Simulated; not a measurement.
A structure of (CsGeI3)9/(CsCaBr3)1 cubic perovskite (001) superlattice on CsCaBr3 (CsGeI3 and CsCaBr3 held in this type, which need not be the stable form; untilted, as the cell's symmetry holds it, where a distortion can lie lower) off equilibrium:

```xyz
50
Lattice="5.7700 0.0000 0.0000 0.0000 5.7700 0.0000 0.0000 0.0000 61.0660" Properties=species:S:1:pos:R:3 pbc="T T T"
Cs     0.0000     0.0000     0.0000
I      2.8850     2.8850     0.0000
Ge     2.8850     2.8850     3.0720
I      2.8850     0.0000     3.0720
I      0.0000     2.8850     3.0720
Cs     0.0000     0.0000     6.1440
I      2.8850     2.8850     6.1440
Ge     2.8850     2.8850     9.2160
I      2.8850     0.0000     9.2160
I      0.0000     2.8850     9.2160
Cs     0.0000     0.0000    12.2880
I      2.8850     2.8850    12.2880
Ge     2.8850     2.8850    15.3600
I      2.8850     0.0000    15.3600
I      0.0000     2.8850    15.3600
Cs     0.0000     0.0000    18.4320
I      2.8850     2.8850    18.4320
Ge     2.8850     2.8850    21.5040
I      2.8850     0.0000    21.5040
I      0.0000     2.8850    21.5040
Cs     0.0000     0.0000    24.5760
I      2.8850     2.8850    24.5760
Ge     2.8850     2.8850    27.6480
I      2.8850     0.0000    27.6480
I      0.0000     2.8850    27.6480
Cs     0.0000     0.0000    30.7200
I      2.8850     2.8850    30.7200
Ge     2.8850     2.8850    33.7920
I      2.8850     0.0000    33.7920
I      0.0000     2.8850    33.7920
Cs     0.0000     0.0000    36.8640
I      2.8850     2.8850    36.8640
Ge     2.8850     2.8850    39.9360
I      2.8850     0.0000    39.9360
I      0.0000     2.8850    39.9360
Cs     0.0000     0.0000    43.0080
I      2.8850     2.8850    43.0080
Ge     2.8850     2.8850    46.0800
I      2.8850     0.0000    46.0800
I      0.0000     2.8850    46.0800
Cs     0.0000     0.0000    49.1520
I      2.8850     2.8850    49.1520
Ge     2.8850     2.8850    52.2240
I      2.8850     0.0000    52.2240
I      0.0000     2.8850    52.2240
Cs     0.0000     0.0000    55.2025
Br     2.8850     2.8850    55.2025
Ca     2.8850     2.8850    58.0875
Br     2.8850     0.0000    58.0875
Br     0.0000     2.8850    58.0875
```

All values below come from PBE (plane waves to 420 eV, PAW). Scalar-relativistic, without spin–orbit coupling. Its k-point mesh 4×4×1, Fermi–Dirac width 0.01 eV.

Problem. What forces act on the atoms (eV/Å, in the order given), and what is the pressure?

Solution. 
| atom | Fx | Fy | Fz |
|---|---|---|---|
| Cs1 | 0.000 | 0.000 | -0.082 |
| I2 | 0.000 | 0.000 | 0.591 |
| Ge3 | 0.000 | 0.000 | 0.097 |
| I4 | 0.000 | 0.000 | -0.015 |
| I5 | 0.000 | 0.000 | -0.015 |
| Cs6 | 0.000 | 0.000 | 0.004 |
| I7 | 0.000 | 0.000 | -0.017 |
| Ge8 | 0.000 | 0.000 | 0.022 |
| I9 | 0.000 | 0.000 | -0.006 |
| I10 | 0.000 | 0.000 | -0.006 |
| Cs11 | 0.000 | 0.000 | 0.001 |
| I12 | 0.000 | 0.000 | -0.006 |
| Ge13 | 0.000 | 0.000 | 0.008 |
| I14 | 0.000 | 0.000 | -0.003 |
| I15 | 0.000 | 0.000 | -0.003 |
| Cs16 | 0.000 | 0.000 | 0.001 |
| I17 | 0.000 | 0.000 | -0.001 |
| Ge18 | 0.000 | 0.000 | 0.002 |
| I19 | 0.000 | 0.000 | -0.001 |
| I20 | 0.000 | 0.000 | -0.001 |
| Cs21 | 0.000 | 0.000 | 0.000 |
| I22 | 0.000 | 0.000 | 0.002 |
| Ge23 | 0.000 | 0.000 | -0.002 |
| I24 | 0.000 | 0.000 | 0.000 |
| I25 | 0.000 | 0.000 | 0.000 |
| Cs26 | 0.000 | 0.000 | -0.001 |
| I27 | 0.000 | 0.000 | 0.005 |
| Ge28 | 0.000 | 0.000 | -0.007 |
| I29 | 0.000 | 0.000 | 0.001 |
| I30 | 0.000 | 0.000 | 0.001 |
| Cs31 | 0.000 | 0.000 | -0.002 |
| I32 | 0.000 | 0.000 | 0.008 |
| Ge33 | 0.000 | 0.000 | -0.014 |
| I34 | 0.000 | 0.000 | 0.003 |
| I35 | 0.000 | 0.000 | 0.003 |
| Cs36 | 0.000 | 0.000 | -0.003 |
| I37 | 0.000 | 0.000 | 0.015 |
| Ge38 | 0.000 | 0.000 | -0.031 |
| I39 | 0.000 | 0.000 | 0.005 |
| I40 | 0.000 | 0.000 | 0.005 |
| Cs41 | 0.000 | 0.000 | -0.003 |
| I42 | 0.000 | 0.000 | 0.040 |
| Ge43 | 0.000 | 0.000 | 0.032 |
| I44 | 0.000 | 0.000 | 0.036 |
| I45 | 0.000 | 0.000 | 0.036 |
| Cs46 | 0.000 | 0.000 | 0.105 |
| Br47 | 0.000 | 0.000 | -0.312 |
| Ca48 | 0.000 | 0.000 | -0.483 |
| Br49 | 0.000 | 0.000 | -0.004 |
| Br50 | 0.000 | 0.000 | -0.004 |

Pressure: 1.33 GPa.
